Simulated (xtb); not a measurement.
xtb 6.7.1, GFN2-xTB: Mg(SH)(acac)(tmeda) (CC1=CC(C)=[O]->[Mg]2([SH])([O]1)<-[N](C)(C)CC[N]->2(C)C), 41 atoms. The geometry is a generated start, not checked to be a minimum at this level.

* **method**: GFN2-xTB
* **--acc**: 1 (default)
* **--etemp (K)**: 300 (default)
* **detailed input (--input)**: none: ANC optimiser, Lindh (1995) Hessian, microcycle=20, maxdispl=1.0, hlow=0.01 (default)
* **basis functions**: 104
* **valence electrons**: 98

The structure is relaxed from this start with --opt LEVEL for the levels crude, sloppy, loose, lax, normal, tight, vtight, extreme, once each. Up to the end of the extreme run atoms move by at most 0.74 Å along an axis.

Which level is enough to come within 20 meV of the tightest end point?

lax: 19 cycles against 74, ending 6.1 meV above.

```csv
level,cycles,energy above the extreme run (meV),gradient norm (eV/Å)
crude,1,25,0.15
sloppy,1,25,0.15
loose,1,25,0.15
lax,19,6.1,0.097
normal,23,5.1,0.041
tight,53,0.14,0.013
vtight,63,0.017,0.0096
extreme,74,—,0.0017
```
